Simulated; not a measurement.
Consider this model of amorphous silicon (Si₆₄).

```
Si
1.0
   10.93026     0.00000     0.00000
    0.00000    10.93026     0.00000
    0.00000     0.00000    10.93026
Si
64
Cartesian
  8.96383  10.57542   7.71035
  7.65733  10.79461   1.10850
  3.95894   3.09543   4.68341
  1.17487   7.46162   0.86344
  1.50729   5.28474   3.63698
 10.35246   3.92966   7.53607
  6.05244   1.81654   6.65226
  4.23115   1.61962  10.71940
  7.77590   2.55489   9.87314
  9.72509   6.74029   1.12490
  2.57364   5.88010   5.62931
  7.18732   7.96143   2.82692
  6.44209   3.68095   8.29131
 10.82498   7.26426   9.64073
 10.44421   4.05549   3.42034
  9.00443   6.01004   3.59781
  1.10211   1.27051   9.17812
  0.02863  10.69720  10.69639
  8.91647   1.03909   4.38238
  2.03900   7.25039   8.67662
  3.41407   9.69687   6.33659
  1.83530   7.96421   6.39862
  6.38395   0.71804  10.25713
  6.36461   7.22003   6.59496
  2.79496   2.61703   1.41627
  1.66761   9.74427   1.12511
  2.17123   0.70328   7.06441
  6.63874  10.89681   8.01699
  7.21736   1.47282   2.77711
  9.82237   2.94089   5.45416
  8.19515   8.54143   0.59436
  0.50233   9.00748   4.68537
  5.25245   9.05041   7.64359
  9.55678   9.21656   9.57310
  1.79967   4.10164   7.02618
  4.24162  10.17346   4.16757
  9.54775   1.27229   0.78854
  0.20880   7.20502   3.12629
  3.03197   6.04485   0.54375
  7.16706   5.91940   8.59725
  5.42441   1.31616   4.30505
  9.45804   5.32811   9.23881
  2.02998  10.31914   3.37101
  4.25242   3.39329   9.12073
 10.51735   1.73773   2.82709
  4.60016   7.73110   0.68005
  9.73858   1.81675   8.54250
  1.19059   3.23558  10.65100
  3.78810   2.37473   7.05790
  9.33754   9.83147   5.44726
  7.13262   5.53628   2.05522
  1.83276   1.68007   3.35992
  7.99596   3.30552   1.19437
 10.07765   4.37062   0.62207
  2.48197   4.92742   9.45391
  3.38384   4.63981   2.37472
  4.76839   6.48739   4.88040
  4.90264   8.18860   3.10934
  8.07551   7.81253   5.01250
  6.67372   6.78020  10.91916
  2.84994  10.69017  10.22532
  5.41846   4.68063   3.59183
  3.84182   8.67706   9.53132
  1.17610   2.28009   5.59227
```

Method: PBE, scalar-relativistic without spin-orbit coupling (plane waves to 420 eV, PAW). Neutral PBE cell, which sets geometry, pressure and energy: sampling: a 2×2×2 Γ-centred mesh; Fermi-Dirac width 0.05 eV; no spin polarisation.

The cell was made by melting and quenching with the CHGNet potential and then relaxed with DFT. The hot cell started wider than the set density and was brought back towards it in steps. It is the lowest in DFT energy of 2 quenches. It is a model cell: composition and starting density were chosen by hand, and all elements were melted together. No dispersion term was used. A short ab initio anneal came between quench and relaxation. The quench was far faster than any real one, so the model tends to hold more defects than a real film. One small periodic cell is one sample of the glass; other quenches scatter about these values. The volume was free in the relaxation, at fixed shape.

**Question.** Give the pressure, the energy against reference phases and the spacing of the highest filled and lowest empty levels.

**Answer.** 
- Pressure on a 2×2×2 Γ-centred mesh = 0.06 GPa
- Largest force and stress component on that mesh (the relaxation ran on one k-point at (1/4, 1/4, 1/4)) = 0.24 eV/Å and 1.4 GPa
- Energy relative to silicon (lowest mix at this level among the phases computed, not always the ambient ones) = 0.319 eV/atom
- Gap on a 2×2×2 Γ-centred mesh (PBE) = within the smearing (under twice its width)

**Question.** At PBE and the zone centre, how localised are the states just below and above the Fermi level (participation number: the atoms over which a state spreads)?

**Answer.** The highest filled state is spread over 32.7 atoms' worth, largest on Si7, with weights by element (charge in smoothed Voronoi cells) Si 1.00. The lowest empty state is spread over 33.4 atoms' worth, largest on Si61, with weights by element (charge in smoothed Voronoi cells) Si 1.00.

The levels at the Fermi energy are partly filled. A closed spacing in one fast-quenched cell at PBE doesn't show the material to be a metal.

Cut-offs for bonds: Si-Si 2.72 Å.

A PBE run started with 1 μB on atoms that lack a bond or may hold spare charge lost its moments; other starts weren't tried.
